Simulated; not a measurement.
# A computed series for Fe8N: element substitutions

The reference is Fe$_{8}$N (space group I4/mmm, No. 139; a = 5.569 Å, c = 6.143 Å; ferromagnetic; a cell from a computed database, its experimental status unchecked).

Each row replaces one element on all its sites; cell and atoms are relaxed.

Calculations: unnamed code, PBEsol, PAW, cutoff 420 eV, no spin-orbit coupling.

Candidates:
(a) Fe → B
(b) Fe → Os
(c) N → As

Before the change:

The volume per atom is 10.58 Å³.

**Question.** Order them by volume per atom, highest first.

**Answer.** (b) Fe → Os (13.13 Å³), (c) N → As (12.78 Å³), (a) Fe → B (6.72 Å³)

Other magnetic orders, which the real material may have, were not ruled out. No phonon test of stability was made. As relaxed here, B8N, Os8N and Fe8As are hypothetical phases, not in the database extracts checked. Spin-polarised in the final run: base and Fe8As; the other runs are not. An odd electron count without spin: B8N and Os8N. B8N and Os8N (to Fm-3m) changed shape or symmetry markedly on relaxing and may have left the parent's structure type.
